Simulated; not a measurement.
Given:

```
HfO2
1.0
    3.58978     0.00000     0.00000
    0.00000     3.58978     0.00000
    0.00000     0.00000     5.21840
Hf O
2 4
Cartesian
  0.00000   0.00000   0.00000
  1.79489   1.79489   2.60920
  0.00000   1.79489   1.02795
  0.00000   1.79489   3.63715
  1.79489   0.00000   1.58125
  1.79489   0.00000   4.19045
```

No spin polarisation.

Level of theory: plane-wave PAW DFT at the PBE level (unnamed code 420 eV), no SOC. Settings: 9×9×6 k-points, 0.05 eV Fermi–Dirac smearing.

Task: Predict the smallest direct gap and band gap.

Result: 
- Smallest direct gap = 4.74 eV
- Band gap = 4.67 eV

With Hf present, leaving out spin-orbit coupling can change the band edges. Load acts through the strain it causes; cell and atoms are relaxed under it. Stability against distortions was not tested. The cell was made from HfO2 (space group P4_2/nmc, No. 137) by this change: pressure 3 GPa. This is not the structure that HfO2 has at room temperature and ambient pressure.
